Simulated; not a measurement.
The starting structures come from a database of crystals and need not be the phases stable at ambient conditions.

 Where the default PAW files enter, the runs use the earlier of the program's two default sets.

Consider the following.

```yaml
crystal:
  lattice:
    - [4.61362, 0.00000, 0.00000]
    - [0.00000, 4.61362, 0.00000]
    - [0.00000, 0.00000, 6.49047]
  atoms:
    - { symbol: Mg, position: [0.50000, 0.50000, 0.50000] }
    - { symbol: Cd, position: [0.00000, 0.00000, 0.00000] }
    - { symbol: Te, position: [0.00000, 0.50000, 0.25545] }
    - { symbol: Te, position: [0.50000, 0.00000, 0.74455] }
```

Space group of this cell: P-4m2. The cell is taken as given; by PBEsol its mean pressure is -0.9 GPa.

Computed with PBEsol (plane waves, PAW).

The current runs along the normal of the first two printed vectors; no spin-orbit coupling. Scaled by the factor s: both lengths across the current (ions clamped). The meshes follow the cell: 8×8×6 and 8×8 across at s = 0.98, 8×8×6 and 8×8 across at s = 1.00, 6×6×6 and 6×6 across at s = 1.02.

```json
[
 {"s": "0.98", "mean pressure (GPa)": "0.7", "band gap (eV)": "1.46"},
 {"s": "1.00", "mean pressure (GPa)": "-0.9", "band gap (eV)": "1.35"},
 {"s": "1.02", "mean pressure (GPa)": "-2.1", "band gap (eV)": "?"}
]
```

Question: Take the slope of the band gap against ln s from the two given rows, extrapolate to s = 1.02, and say what the run there gives.

Answer: Slope = (1.46 − 1.35) / ln 0.98 = -5.44 eV. The line gives 1.35 + (-5.44) × ln 1.02 = 1.24 eV. The run gives 1.21 eV, slightly under the line. With gaps rounded to 0.01 eV, the size of so small a difference is not resolved.
